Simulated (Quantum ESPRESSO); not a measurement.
Input and output of a self-consistent single point for N2 (P1, 4 atoms in the cell) (Quantum ESPRESSO).

Computed with PBEsol, PseudoDojo standard norm-conserving (PBESOL) pseudopotentials (plane waves; Quantum ESPRESSO 7.5).

The change in words: atoms moved at random. Reference geometry:
```xyz
4
Lattice="4.1474 0.0000 0.0000 0.0000 4.1474 0.0000 0.0000 0.0000 5.4288" Properties=species:S:1:pos:R:3 pbc="T T T"
N      3.7504     3.7504     0.0000
N      0.3970     0.3970     0.0000
N      2.4707     1.6767     2.7144
N      1.6767     2.4707     2.7144
```

Reference input (self-consistent single point, DFT, PBEsol, plane waves, PseudoDojo standard norm-conserving (PBESOL) pseudopotentials): ecutwfc = 85 Ry; occupations = fixed; potentials = {N: N.upf}; K_POINTS = automatic 6 6 4 0 0 0; nbnd = 16; conv_thr = 1e-09 Ry. This run's input differs from it in these lines:

```diff
@@ -24,6 +24,6 @@
 ATOMIC_POSITIONS crystal
-N     0.904280000    0.904280000    0.000000000
-N     0.095720000    0.095720000    0.000000000
-N     0.595720000    0.404280000    0.500000000
-N     0.404280000    0.595720000    0.500000000
+N     0.892674000    0.903865000   -0.008178000
+N     0.092348000    0.089714000   -0.001185000
+N     0.607530000    0.405341000    0.506298000
+N     0.407448000    0.601079000    0.503065000
 K_POINTS automatic
```

Output (repeated stretches shortened):

```
     Self-consistent Calculation

     iteration #  1     ecut=    85.00 Ry     beta= 0.70

---- Real-time Memory Report at c_bands before calling an iterative solver
           221 MiB given to the printing process from OS
           192 MiB allocation reported by mallinfo(arena+hblkhd)
------------------

     total energy              =     -82.62342617 Ry
     estimated scf accuracy    <       0.20333912 Ry

     iteration #  2     ecut=    85.00 Ry     beta= 0.70

---- Real-time Memory Report at c_bands before calling an iterative solver
           243 MiB given to the printing process from OS
   [... lines left out ...]

---- Real-time Memory Report at c_bands before calling an iterative solver
           255 MiB given to the printing process from OS
           225 MiB allocation reported by mallinfo(arena+hblkhd)
------------------

     total energy              =     -82.64957837 Ry
     estimated scf accuracy    <          8.7E-09 Ry

     iteration #  9     ecut=    85.00 Ry     beta= 0.70

---- Real-time Memory Report at c_bands before calling an iterative solver
           257 MiB given to the printing process from OS
           228 MiB allocation reported by mallinfo(arena+hblkhd)
------------------
     End of self-consistent calculation

     highest occupied, lowest unoccupied level (ev):    -5.5680    0.8759

!    total energy              =     -82.64957837 Ry
     estimated scf accuracy    <          2.0E-10 Ry

     convergence has been achieved in   9 iterations

     Forces acting on atoms (cartesian axes, Ry/au):

     atom    1 type  1   force =     0.10789892    0.10004424    0.00524042
     atom    2 type  1   force =    -0.10769217   -0.09994585   -0.00476960
     atom    3 type  1   force =    -0.18828806    0.18398501   -0.00424560
     atom    4 type  1   force =     0.18808131   -0.18408339    0.00377478

     Total force =     0.426479     Total SCF correction =     0.000013

          total   stress  (Ry/bohr**3)                   (kbar)     P=      -66.95
  -0.00071860   0.00020933  -0.00002134         -105.71       30.79       -3.14
   0.00020933  -0.00066361  -0.00000138           30.79      -97.62       -0.20
  -0.00002134  -0.00000138   0.00001692           -3.14       -0.20        2.49

   JOB DONE.
```

The run converged in 9 iterations. Against the reference run the free energy goes up by 53.7 meV/atom, the pressure goes from -3.24 to -6.69 GPa, the largest force goes from 2.707 to 6.769 eV/Å and the gap on the mesh goes from 6.748 to 6.444 eV.

The starting cell comes from a database of computed structures (which also holds hypothetical and non-ambient phases and stackings), without a prior relaxation at this level. Its lattice was rescaled by a random factor within 2.5 % of one. For this run, on top of that: atoms moved at random. The pressure of about -7 GPa comes mostly from the stretched N–N bonds, which lie nearly in the ab plane, so it doesn't show how far the cell is from its equilibrium volume. Forces in this geometry exceed 1 eV/Å.

Cost on one core of a shared machine: roughly 2 min.
